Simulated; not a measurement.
System: PdI2 (Pnnm, No. 58, 6 atoms in the cell; start mp-569017; a measured phase of this formula has another space group). Method: HSE06 (plane waves, PAW).

Run with plane-wave cutoff 500 eV, 4×4×6 k mesh (along the axes of the cell as run), gaussian smearing 0.02 eV, scalar-relativistic PAW data made under PBE.

Cell (relaxed with r²SCAN):

PdI2 is modelled in the orthorhombic space group Pnnm (No. 58), Pearson symbol oP6. Conventional cell: a = 6.999 Å, b = 8.055 Å, c = 3.868 Å, α = β = γ = 90.00°. Pd on 2a is coordinated by 4 I at 2.632 Å and 2 I at 3.588 Å (octahedral). I on 4g is surrounded by 2 Pd at 2.632 Å and 1 Pd at 3.588 Å (no clear gap to further neighbours). (Neighbours: up to the widest gap in distance over summed covalent radii, below 1.35, at either atom; cation-cation and far metal-metal contacts left out.)

Problem. Give the computed band gap.

Solution. 
band gap: 1.88 eV (on the SCF k mesh)

Note: cell and atoms aren't relaxed at this level (largest force component 0.20 eV/Å, pressure -0.3 GPa).

Spin–orbit coupling is not included; with these elements it can move the gap by several tenths of an eV or more.

Computed values are for the static lattice.

Computing time: about 12 core-minutes (a rough figure).

A start named mp-… is a Materials Project structure, which need not be a measured phase.
